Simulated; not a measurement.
# PBE against PBEsol: SiC, pressure 50 GPa

Start from SiC (space group P6_3mc, No. 186; a = 3.094 Å, c = 10.129 Å).

(Cell as relaxed with PBE.)

Levels (PAW, earlier PAW set): PBE (420 eV, no spin-orbit coupling); PBEsol (420 eV, spin-orbit coupling left out).

Each level relaxes its own structure.

```csv
base,PBE,PBEsol
volume per atom,10.50 Å³,10.33 Å³
lattice parameter a,3.094 Å,3.078 Å
band gap,2.22 eV,2.12 eV
```

Modification: cell and atoms relaxed at a pressure of 50 GPa.

| quantity | PBE | PBEsol |
|---|---|---|
| smallest direct gap | 3.40 eV | … |
| band gap | 2.24 eV | … |
| volume per atom | 8.87 Å³ | … |

### Question
Predict the PBEsol column.

### Answer

- smallest direct gap, PBEsol: 3.30 eV
- band gap, PBEsol: 2.14 eV
- volume per atom, PBEsol: 8.77 Å³

PBE's smallest direct gap lies 0.10 eV above PBEsol's; PBE's band gap lies 0.106 eV above PBEsol's; PBE's volume per atom lies 0.10 Å³ above PBEsol's (1.1 %). Neither level is exact; PBEsol is the comparison here, not a measurement.

Load acts through the strain it causes; cell and atoms are relaxed under it. No phonon test of stability was made. Competing high-pressure phases were not computed.
